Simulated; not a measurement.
Effect of Li interstitial (started 1.67 Å from the nearest host atom) on Ta

Consider a 12-atom supercell of Ta in the bcc (W type) structure (space group Im-3m, No. 229; a = 3.305 Å) at its relaxed geometry.

Now apply this change: one Li atom is added in an open site, starting 1.67 Å from the nearest host atom, atoms relaxed at fixed cell.

Level of theory: plane-wave PAW DFT at the r2SCAN level (unnamed code 500 eV), no spin-orbit coupling. Settings: 7×7×5 k-points, 0.05 eV Fermi–Dirac smearing.

```tsv
quantity	base	changed	shift
pressure	-0.1 GPa	11.9 GPa	+11.93 GPa
largest displacement of a host atom from its site in the perfect cell	–	0.50 Å	–
final site of the added atom	–	10 Ta at 2.03–3.45 Å	–
```

In so small a cell the defect repeats every few ångströms: this is an ordered compound, not a dilute defect. The defect started off the symmetric sites, in a cell without symmetry (P1), so no symmetry held the atoms in place. The final runs are not spin-polarised. An odd electron count without spin: LiTa12. The defect cell is not spin-polarised.
